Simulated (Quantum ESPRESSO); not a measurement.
Quantum ESPRESSO 7.5 runs on several systems. Levels: (1) DFT, PBE, plane waves, SSSP 1.1.2 efficiency PBE; (2) DFT, PBE, plane waves, PseudoDojo 0.5 standard norm-conserving PBE (local tails restored to the Coulomb form). Common settings: task = scf, occupations = smearing, tprnfor = true, tstress = false, diagonalization = david (default), mixing_mode = plain (default), mixing_beta = 0.7 (default), mixing_ndim = 8 (default).

One run each, counts alone.

| no. | system | kind | level | k_points | ecutwfc | ecutrho | smearing | k-points computed | bands | electrons | layout | SCF iterations |
|---|---|---|---|---|---|---|---|---|---|---|---|---|
| 1 | rock-salt NiO (type II order), antiferromagnetic, atoms displaced (Ni4O4), 8 atoms, spin-polarised from an antiferromagnetic start (nspin = 2, starting_magnetization ±0.2 on Ni) | compound, bulk, spin-polarised | (1) | 3×5×5 | 45 Ry | 360 Ry | gaussian | 38 | 58 | 96 | 8 ranks | 30 |
| 2 | fcc Ni, atoms displaced, 4 atoms, spin-polarised from a ferromagnetic start (nspin = 2, starting_magnetization 0.1 on Ni) | metal, bulk, spin-polarised | (1) | 3×3×6 | 45 Ry | 360 Ry | mv | 28 | 43 | 72 | 8 ranks | 20 |
| 3 | bcc Li, atoms displaced (Li10), 10 atoms | metal, long cell | (1) | 5×5×1 | 45 Ry | 360 Ry | mv | 13 | 19 | 30 | 8 ranks | 20 |
| 4 | hcp Ru, atoms displaced (Ru8), 8 atoms | metal, bulk | (1) | 3×3×3 | 45 Ry | 360 Ry | mv | 14 | 77 | 128 | 8 ranks | 18 |
| 5 | Cu(100) slab of 3 layers, 1x1, atoms displaced, unrelaxed, 3 atoms | metal, slab or sheet | (1) | 9×9×1 | 45 Ry | 360 Ry | mv | 41 | 35 | 57 | 8 ranks | 28 |
| 6 | unreconstructed Si(100) slab of 4 layers, 2x2, atoms displaced (Si16), unrelaxed, 16 atoms | group-14 elements, slab or sheet | (2) | 2×2×1 | 36 Ry | 144 Ry | mv | 4 | 38 | 64 | 8 ranks | 21 |

Changes, each made alone in every run:
A. mixing_ndim: 8 (default) → 4

**Question.** Predict, system by system, whether each change lowers, keeps or raises the SCF iterations (bar: a quarter, and three at the least).

**Answer.** 
- A helps for no system and costs for 2, 6; within the bar: 3, 5; cut by our time limit: 1; not converged: 4.

```csv
no.,before,A (ratio)
1,30,cut by our time limit
2,20,30 (1.5)
3,20,23 (1.1)
4,18,not converged
5,28,27 (0.96)
6,21,28 (1.3)
```

Pairs with a ratio agree in their result (bars such as 1.0 meV/atom in energy, 10 meV/Å in forces (largest component), 0.020 μB/atom in absolute magnetization).
